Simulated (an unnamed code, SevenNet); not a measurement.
For ZnS (R3m, No. 160, the 15R polytype, 10 atoms in the primitive cell; a and c are those of the hexagonal cell of 30 atoms; start COD 9013410; the formula has other measured phases), the machine-learned potential SevenNet-0 (trained on PBE and PBE+U data) gives:

| Quantity | Result |
|---|---|
| lattice constant a | 3.851 Å |
| c axis length | 47.321 Å |

### Question
What does r²SCAN+rVV10 (unnamed code, PAW) give for the same quantities?

### Answer

- lattice constant a: 3.792 Å (drops by 1.5 %)
- lattice parameter c: 46.656 Å (falls by 1.4 %)

Changes are worked out from the printed values.

Unless a cell is named, each level is at its own relaxed cell (SevenNet-0 20.26, r²SCAN+rVV10 19.37 Å³/atom).

Caveats: the relaxation could not lower the start's symmetry, so the cell can be a saddle point above a distorted one (SevenNet-0). The unnamed code's density-functional and Hartree–Fock values are scalar-relativistic unless marked +SOC, with PAW data made under PBE.
